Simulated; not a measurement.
Terminations of the (110) surface of bcc Nb, measured from the surface 'clean 1x1'. Atoms come from or go to: Ag: fcc Ag, Al: fcc Al, Au: fcc Au, Co: hcp Co, ferromagnetic, Cr: bcc Cr, antiferromagnetic, Fe: bcc Fe, ferromagnetic, Ga: alpha gallium, Mn: fcc-type Mn, layered antiferromagnet, N: ½ N2(g), Nb: bcc Nb, Os: hcp Os, Ru: hcp Ru, Si: silicon. ΔE is the energy of forming the row's surface from that one (negative: more stable at these reservoirs); the vacuum level's shift is aligned on the shared bottom. No zero-point or thermal terms. These are constructed structures in small cells; real faces may alloy, dewet or reconstruct in larger ones, and not all known structures of the face are among them. Slabs of about 12 Å with all that they carry, Fermi-Dirac smearing of 0.1 eV. Bottom of the slabs: a bare face, its two planes held. Relaxed from the named starts with such symmetry as they have, on meshes of like density; energies extrapolated to zero smearing; no spin-orbit coupling, no U. Spin-polarised runs, if any, are marked in brackets, and their order is one that fits the cell; the others ran without spin. A dash marks a value that is undefined for that row (no clear gap, or no work function of a gapped slab) or was not read reliably on its mesh.

Computed with PBE (plane waves to 420 eV, PAW).

```
surface                                                                                                                      atoms added per 1x1  ΔE per 1x1 (eV)  shift of the vacuum level (eV)  work function (eV)
---------------------------------------------------------------------------------------------------------------------------  -------------------  ---------------  ------------------------------  ------------------
a layer of Os in place of the second plane                                                                                          -1 Nb, +1 Os             0.10                           -0.13                4.37
a pseudomorphic layer of Si in the host's stacking                                                                                         +1 Si            -0.51                            0.75                5.24
a layer of Au in place of the third plane                                                                                           +1 Au, -1 Nb            -0.26                           -0.02                4.46
a pseudomorphic layer of Mn in the host's stacking [spin, 3.3 μB a cell]                                                                   +1 Mn       (withheld)                           -0.91                3.58
a layer of Cr in place of the second plane (1 Nb–Nb bonds formed) [spin start, no net moment]                                       +1 Cr, -1 Nb             0.37                           -0.05                4.44
a cell of two sites (a+b, b-a) layer of N, one a cell, on the site that continues the host's stacking (2 N–Nb bonds formed)               +0.5 N            -0.90                            0.12                4.61
a cell of two sites (a+b, b-a) surface alloy, Al on one Nb site of the top plane                                                +0.5 Al, -0.5 Nb       (withheld)                           -0.14                4.34
a cell of two sites (a+b, b-a) surface alloy, Ga on one Nb site of the top plane                                                +0.5 Ga, -0.5 Nb            -0.54                           -0.23                4.25
a pseudomorphic layer of Ag in the host's stacking                                                                                         +1 Ag       (withheld)                           -0.44                4.06
a layer of Fe in place of the second plane [spin, 1.6 μB a cell]                                                                    +1 Fe, -1 Nb             0.29                            0.02                4.52
a pseudomorphic layer of Co in the host's stacking [spin, 1.5 μB a cell]                                                                   +1 Co       (withheld)                           -0.43                4.06
a layer of Ru in place of the third plane                                                                                           -1 Nb, +1 Ru       (withheld)                            0.08                4.54
```

### Question
Fill in the missing entries.

### Answer

- a pseudomorphic layer of Mn in the host's stacking [spin, 3.3 μB a cell], ΔE per 1x1 (eV): 0.25
- a cell of two sites (a+b, b-a) surface alloy, Al on one Nb site of the top plane, ΔE per 1x1 (eV): -0.42
- a pseudomorphic layer of Ag in the host's stacking, ΔE per 1x1 (eV): -0.40
- a pseudomorphic layer of Co in the host's stacking [spin, 1.5 μB a cell], ΔE per 1x1 (eV): 0.20
- a layer of Ru in place of the third plane, ΔE per 1x1 (eV): -0.24
